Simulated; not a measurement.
Si on the B site + N vacancy in zinc-blende BN (the name describes the start): one set of geometries, relaxed with PBE, evaluated (PAW, plane waves to 420 eV, 500 eV under r2SCAN) with PBE, r2SCAN.

Cell and caveats: 64-site cell; 2×2×2 shifted k-points; start: the B site; N 1.57 Å away; charged states image-corrected; corrections reach 1.2 eV, so highly charged states may be off by several tenths; relaxed from one start, so a lower configuration may exist.

| quantity | PBE | r2SCAN |
|---|---|---|
| host gap (eV) | 4.46 | 4.99 |
| ε(+2/+1) above the VBM (eV) | 1.82 | 2.11 |
| ε(+1/0) above the VBM (eV) | 2.14 | 2.26 |
| ε(0/−1) above the VBM (eV) | 3.06 | 3.41 |
| largest moment on one atom at charge +1 (μB) | 0.10 | 0.12 |
| neutral formation energy against alpha boron, N2 molecule in a box, silicon (eV) | 8.06 | 8.40 |
| largest moment on one atom at charge 0 (μB) | 0.12 | 0.12 |
| largest moment on one atom at charge −1 (μB) | 0.09 | 0.10 |

PBE narrows the gap by 0.53 eV against r2SCAN, the highest level run, and puts the levels shown 0.25 eV lower above the valence-band maximum on average (from the rounded values).

The program is a code for electronic structure.
